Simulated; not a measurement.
Starting structure for the (100) surface of alpha tin, from a spin-polarised start, unpaired: 0 pairs of surface atoms bonded, no caps (bottom of the slab: surface atoms paired, one H on each, free).

```yaml
crystal:
  lattice:
    - [9.41436, 0.00000, 0.00000]
    - [0.00000, 4.70718, 0.00000]
    - [0.00000, 0.00000, 29.50000]
  atoms:
    - { symbol: Sn, position: [0.15355, 0.00000, 0.33192] }
    - { symbol: Sn, position: [0.84645, 0.00000, 0.33192] }
    - { symbol: Sn, position: [0.25000, 0.50000, 0.38834] }
    - { symbol: Sn, position: [0.75000, 0.50000, 0.38834] }
    - { symbol: Sn, position: [0.50000, 0.50000, 0.44475] }
    - { symbol: Sn, position: [0.00000, 0.50000, 0.44475] }
    - { symbol: Sn, position: [0.50000, 0.00000, 0.50117] }
    - { symbol: Sn, position: [0.00000, 0.00000, 0.50117] }
    - { symbol: Sn, position: [0.75000, 0.00000, 0.55758] }
    - { symbol: Sn, position: [0.25000, 0.00000, 0.55758] }
    - { symbol: Sn, position: [0.75000, 0.50000, 0.61400] }
    - { symbol: Sn, position: [0.25000, 0.50000, 0.61400] }
    - { symbol: Sn, position: [0.00000, 0.50000, 0.67041] }
    - { symbol: Sn, position: [0.50000, 0.50000, 0.67041] }
    - { symbol: Sn, position: [0.00000, 0.00000, 0.72683] }
    - { symbol: Sn, position: [0.50000, 0.00000, 0.72683] }
    - { symbol: H, position: [0.20458, 0.00302, 0.27317] }
    - { symbol: H, position: [0.79550, 0.99250, 0.27556] }
```

All values below come from PBE (plane waves to 420 eV, PAW).

Set-up: 18 atoms, 13.4 Å thick at the start with caps and adatoms (thin: gaps and levels are the slab's own); mesh 3x6x1; 0.025 eV smearing; dipole correction on; 4 atoms held, the rest relaxed; no symmetry held; spin-polarised from one start with parallel moments (other orders not tried), no spin-orbit, no U. Held atoms (counted from 1): 7, 8, 9, 10.

### Question
Which atoms move most when this structure relaxes, how far, and what energy is gained?

### Answer
the energy falls by 1.37 eV; 1 Sn–Sn bonds formed; like top atoms buckled by 1.1 Å. The two top atoms start nearly equivalent and the start is almost mirror-symmetric along x, so which of them sinks, and whether they pair towards +x or −x, is arbitrary; the moves below are those of this run. The run ends without a magnetic moment. In PBE it is, or lies within 0.01 eV a 1x1 cell of, the lowest of the 2 structures of its composition computed so far; larger cells were not tried. Moves over a fifth of the largest (Å, atoms counted from 1):

```tsv
atom	Δx	Δy	Δz
Sn15	1.48	-0.01	-0.89
Sn16	-0.52	0.00	0.21
```

Path of the relaxation:

```tsv
step	E − E_final (eV)	largest force component (eV/Å)
1	1.371	0.853
5	1.082	0.032
7	1.075	0.119
10	0.656	0.754
12	0.278	0.482
15	0.013	0.143
17	0.003	0.102
22	0.000	0.006
```
